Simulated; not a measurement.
Base system: InHO2 (space group Pmn2_1, No. 31; a = 3.292 Å, b = 4.563 Å, c = 5.294 Å). Axes: x, y, z lie along a, b, c of the conventional cell.

One thing is altered: tensor shear ε_yz = +1.04 % (engineering shear γ = 0.0208); the atoms relax in the strained cell.

Levels (PAW): PBEsol (420 eV, no spin-orbit coupling); r2SCAN (500 eV, scalar-relativistic without spin-orbit coupling).

The geometry is relaxed with PBEsol.

- PBEsol lowest conduction level above the VBM at special points = Γ 1.96 eV; Y₂ 4.58 eV; B 4.80 eV; A 5.67 eV
- PBEsol gap character = direct at Γ
- PBEsol pressure = 0.4 kbar

With r2SCAN at the same geometry, the lowest conduction level above the VBM at special points goes from Γ 1.96 eV; Y₂ 4.58 eV; B 4.80 eV; A 5.67 eV to Γ 2.63 eV; Y₂ 5.31 eV; B 5.48 eV; A 6.41 eV; the gap character stays direct at Γ; the pressure decreases by 6.5 kbar, from 0.4 kbar to -6.1 kbar.

Single points use the geometry relaxed with PBEsol. Their cutoffs differ, which shifts pressures a little. Whether these cells are dynamically stable was not tested. Labels are those of the standard path for the cell's own space group.
